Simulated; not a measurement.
The reference is RbH in the rock salt structure (space group Fm-3m, No. 225; a = 5.926 Å).

The other end (x = 1) is LiH in the rock salt structure (space group Fm-3m, No. 225): 7.88 Å³/atom, gap 2.73 eV.

Computed with PBEsol (plane waves to 420 eV, PAW, no spin-orbit coupling).

Base values:

The band gap comes out as 2.69 eV.

The change: a fraction x = 0.75 of the Rb sites is given to Li, ordered in a cell of 8 atoms (symmetry P4/mmm), with cell and atoms relaxed within that symmetry. A distortion that breaks it could lower the energy and change the gap.

Tabulated Pauling electronegativity and covalent radius: Rb 0.82, 2.20 Å; Li 0.98, 1.28 Å.

Starting cell:

```
CELL_PARAMETERS angstrom
      0.00000    -2.31538    -2.31538
      0.00000    -2.31538     2.31538
     -9.26153     0.00000     0.00000
ATOMIC_POSITIONS crystal
  Li 0.00000 0.00000 0.75000
  Li 0.50000 0.50000 0.50000
  Li 0.00000 0.00000 0.25000
  Rb 0.50000 0.50000 0.00000
  H  0.00000 0.00000 0.00000
  H  0.50000 0.50000 0.75000
  H  0.00000 0.00000 0.50000
  H  0.50000 0.50000 0.25000
```

Q: What happens to the band gap?

A: The band gap decreases by 1.18 eV, from 2.69 eV to 1.51 eV.

Q: Predict the new mixing energy.

A: The mixing energy comes out as +0.230 eV/atom.

The mixed cell is one hypothetical ordered arrangement of few atoms, so its values need not match those of a random alloy. Whether it is dynamically stable was not tested.

The program is an electronic-structure code.
